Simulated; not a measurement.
Faces of hcp Tl in 1x1 cells, as slabs relaxed from ideal cuts; for each face the lowest of the symmetric, stoichiometric cuts and spin starts that were computed. The slabs keep the symmetry of their cuts; real faces may buckle, or reconstruct in larger cells. The slabs are thin (five atomic layers for (0001)), so the small differences in work function between faces may come partly from slab thickness. No spin-orbit coupling, no Hubbard U.

Method: PBE (plane waves to 420 eV, PAW).

```tsv
face	cell area (Å²)	outermost plane spacing of the ideal cut (Å)	γ unrelaxed (J/m²)	γ relaxed (J/m²)	work function, top face (eV)
(0001)	11.09	2.83	0.28	0.28	3.55
(10-10)	20.28	1.03	0.25	0.25	3.52
(10-11)	23.12	0.45	0.28	0.28	3.52
(10-12)	30.06	0.70	0.33	0.30	3.51
(11-20)	35.13	1.79	0.31	0.30	(withheld)
(11-21)	36.84	0.85	0.32	0.30	3.50
(11-22)	41.55	1.51	0.31	0.28	3.51
(20-21)	42.06	0.25	0.27	0.26	3.55
(21-30)	53.66	0.39	0.30	0.28	3.55
(21-31)	54.80	0.19	0.32	0.30	3.51
(21-32)	58.07	0.72	0.31	(withheld)	3.49
```

Task: Fill in the missing entries.

Result: 
- (11-20), work function, top face (eV): 3.58
- (21-32), γ relaxed (J/m²): 0.29
